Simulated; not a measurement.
End structure of the (113) surface of germanium, 1 pair of surface atoms bonded, F on every dangling bond (bottom of the slab: built like the top, H on every dangling bond, free):

```xyz
36
Lattice="8.1459 0.0000 0.0000 2.0365 6.7542 0.0000 0.0000 0.0000 30.0000" Properties=species:S:1:pos:R:3 pbc="T T T"
Ge     0.7527     0.0823     9.6527
Ge     3.2896     0.0439     9.6288
Ge     3.9940     2.3963     9.9582
Ge     8.2254     2.4445     9.9793
Ge     2.0559     3.1762    11.2776
Ge     6.0938     2.9847    11.1739
Ge     6.0502     5.4687    11.6059
Ge     2.0874     5.5987    11.6886
Ge     4.1031     6.1389    13.0126
Ge     8.1141     6.1464    12.9049
Ge     6.1046     1.8402    13.3806
Ge     2.0417     1.8570    13.3945
Ge     4.0729     2.4561    14.6906
Ge     8.1459     2.4561    14.6906
Ge     8.1459     4.9121    15.1248
Ge     4.0729     4.9121    15.1248
Ge     6.1109     5.5314    16.4381
Ge     2.0349     5.5313    16.4006
Ge     8.1196     1.2356    16.8225
Ge     4.0977     1.2249    16.9098
Ge     6.1498     1.8858    18.2209
Ge     1.9983     1.7952    18.1433
Ge     2.0229     4.2278    18.5174
Ge     6.1225     4.3619    18.6369
Ge     8.2107     4.9673    19.8458
Ge     4.0103     4.9431    19.8306
Ge     1.3077     0.5783    20.2301
Ge     6.8655     0.5970    20.2621
H      2.2405     6.2194     8.3344
H      5.8237     6.2121     8.2762
H      3.9991     3.1384     8.5865
H      8.2247     3.1940     8.6122
F      8.2208     3.9526    21.2999
F      3.9998     4.0032    21.3256
F      2.0244     1.2515    21.6839
F      6.1985     1.2596    21.7441
```

Set-up: 36 atoms, 13.9 Å thick at the start with caps and adatoms (thin: gaps and levels are the slab's own); mesh 4x4x1; 0.025 eV smearing; dipole correction on; 4 atoms held, the rest relaxed; no symmetry held; no spin, no spin-orbit, no U. It is one candidate, not shown to be the stable structure of the face.

Question: What highest filled level below the top vacuum level does PBE give?

Answer: 7.00 eV

Question: Give the gap of the slab on its k-mesh at the level PBE.

Answer: 0.75 eV
